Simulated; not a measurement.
The reference is NbP (space group I4_1md, No. 109; a = 3.340 Å, c = 11.448 Å).

The values are results of r2SCAN, scalar-relativistic without spin-orbit coupling, not measurements.

Before the change:

- c/a ratio = 3.428
- Lattice parameter a = 3.340 Å

Modification: full substitution Nb → Y; the structure is relaxed again.

Tabulated Pauling electronegativity and covalent radius: Nb 1.60, 1.64 Å; Y 1.22, 1.90 Å.

Problem. Predict the new c/a ratio and lattice parameter a.

Solution. The c/a ratio increases by 0.244 (3.428 → 3.672); the lattice parameter a goes up by 0.3675 Å, from 3.340 Å to 3.708 Å.

Stability against distortions was not tested. As relaxed here, YP is a hypothetical phase, not in the database extracts checked. The final runs are not spin-polarised.
